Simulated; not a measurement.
Start from CdS in the zinc blende structure (space group F-43m, No. 216).

```
CdS
1.0
    0.00000     2.96355     2.96355
    2.96355     0.00000     2.96355
    2.96355     2.96355     0.00000
S Cd
1 1
Cartesian
  4.44532   4.44532   4.44532
  0.00000   0.00000   0.00000
```

Cartesian axes are those of the cell as printed.

Calculations: unnamed code, PBE, PAW, cutoff 420 eV, spin-orbit coupling left out, earlier PAW set.

The change: uniaxial strain ε_yy = +0.73 %, all other strain components held at zero; the atoms relax in the strained cell.

### Question
Predict the stress tensor and what it implies for the stiffness.

### Answer
Stress of the strained cell less that of the base (GPa, compression positive):
```
  -0.33    0.00    0.00
   0.00   -0.48    0.00
   0.00    0.00   -0.33
```

Then −Δσ_ii/ε with ε = 0.0073 gives relaxed-ion elastic constants: C22 ≈ 66 GPa, C12 ≈ 46 GPa and C23 ≈ 46 GPa.

Whether these cells are dynamically stable was not tested.
